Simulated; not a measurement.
Data:

End structure of a constructed model of the (100) surface of silicon, top plane replaced by Sn dimers, 2x1 (bottom of the slab: dihydride, held):

```xyz
20
Lattice="7.7357 0.0000 0.0000 0.0000 3.8679 0.0000 0.0000 0.0000 27.5000" Properties=species:S:1:pos:R:3 pbc="T T T"
Si     1.9339     0.0000     9.1619
Si     5.8018     0.0000     9.1619
Si     1.9339     1.9339    10.5294
Si     5.8018     1.9339    10.5294
Si    -0.0076     1.9339    11.8898
Si     3.8751     1.9339    11.8948
Si    -0.0156     0.0000    13.2542
Si     3.8826     0.0000    13.2620
Si     1.9323     0.0000    14.5888
Si     5.8034     0.0000    14.6631
Si     1.9128     1.9339    15.9480
Si     5.8772     1.9339    16.0539
Si     0.0667     1.9339    17.4232
Si     3.8751     1.9339    17.3120
Sn     0.0070     0.0000    19.3341
Sn     2.8432     0.0000    18.6285
H      3.0709     0.0000     8.2144
H      0.7970     0.0000     8.2144
H      6.9388     0.0000     8.2144
H      4.6648     0.0000     8.2144
```

Slab: 20 atoms, 11.1 Å thick at the start with caps and adatoms (thin: gaps and levels are the slab's own); k 4x7x1, smearing 0.025 eV, dipole-corrected; single point; on the structure that PBE left under its start's symmetry; no spin (no spin-polarised run to compare, though such a face may carry moments), no spin-orbit, no U. The slab shows no gap on its mesh. It is one candidate, not shown to be the stable structure of the face.

### Question
What work function of the top face does r2SCAN, at the PBE geometry run with an electronic-structure code give?

### Answer
4.23 eV
